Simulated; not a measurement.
**Worked sum: energy of the reaction between neutral defects in Al2O3 (corundum, R-3c)**

Consider the energy of the reaction between neutral defects in Al2O3 (corundum, R-3c). Reaction: cell B + Al (fcc) → cell A. A negative value means that the right-hand side lies lower.

A: a supercell of 80 sites of Al2O3 (corundum, R-3c) with Co off the lattice sites (4 O at 1.90–2.25 Å and 1 Al at 2.14 Å); an odd number of electrons; spin state with PBE: net moment 1.0 μB a cell.

B: a supercell of 80 sites of Al2O3 (corundum, R-3c) with Co on an Al site (6 O at 1.94 Å); spin state with PBE: no moments.

Method: PAW, neutral cells at 0 K with nuclei at rest, on structures from PBE. The program runs with its default PAW set. Other levels take these structures. The lattices are those relaxed with PBE, so at other levels the solids can be strained. Larger cells are relaxed from a start prepared with the learned potential CHGNet, on a coarser mesh till forces fall under 0.03 eV/Å, which some starts already meet. A dispersion term (D3(BJ), or D4 for r2SCAN) was computed beside these levels and is taken off wherever the name lacks it. The PAW files were made for PBE and serve at the other functionals too. Space groups of crystals are read within 0.01 Å. The d electrons get no Hubbard U. No search over spin orders was made beyond those shown. Cell B has symmetry R3 within 0.02 Å and got no random move, so less symmetric positions, which may lie lower, weren't tried.

Total energies of the cells in eV, at zero smearing width. They compare only within one column; the weights balance every element.

```
cell            atoms  weight        r2SCAN
--------------  -----  ------  ------------
A: Al2O3:Co_i      81      +1  -49847.96826
B: Al2O3:Co_Al     80      −1  -49310.45886
Al (fcc)            1      −1    -540.40590
```

r2SCAN: (-49847.96826) − (-49310.45886) − (-540.40590) = 2.897 eV.

What follows from the r2SCAN value: Per mole of the reaction as written, 2.897 eV × 96.485 = 279.5 kJ.
